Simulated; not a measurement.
# Effect of uniaxial strain ε_zz = −0.50 % on Sr

Consider Sr in the fcc (Cu type) structure (space group Fm-3m, No. 225; a = 6.029 Å). Axes: x, y, z lie along the cube axes.

Perturbation: the cell is compressed by 0.50 % along z with no lateral relaxation, atoms relaxed at fixed cell.

The values are results of PBE (PAW, scalar-relativistic without spin-orbit coupling), not measurements. Γ-centred 13×13×13 mesh, Fermi–Dirac width 0.05 eV.

| quantity | base | changed | shift |
|---|---|---|---|
| volume per atom | 54.78 Å³ | 54.51 Å³ | -0.27 Å³ |
| space group | Fm-3m (No. 225) | I4/mmm (No. 139) | – |
| shortest interatomic distance | 426.3 pm | 425.2 pm | -1.1 pm |
| energy relative to the base (free energy F) | 0 meV/atom | +0.1 meV/atom | +0.1 meV/atom |
| pressure (mean of the normal stresses, compression positive) | 0.0 GPa | 0.1 GPa | +0.1 GPa |
| band gap | zero | zero | – |
| stress (xx, yy, zz, yz, xz, xy; compression positive) (rough) | – | (0.1, 0.1, 0.1, 0.0, 0.0, 0.0) GPa | – |

Final structure:

```xyz
1
Lattice="0.0000 3.0145 2.9994 3.0145 0.0000 2.9994 3.0145 3.0145 0.0000" Properties=species:S:1:pos:R:3 pbc="T T T"
Sr     0.0000     0.0000     0.0000
```

Without a gap, meshes like the base's 13×13×13 leave anisotropic stresses uncertain by several tenths of a GPa, and small strain energies with them. Whether these cells are dynamically stable was not tested.
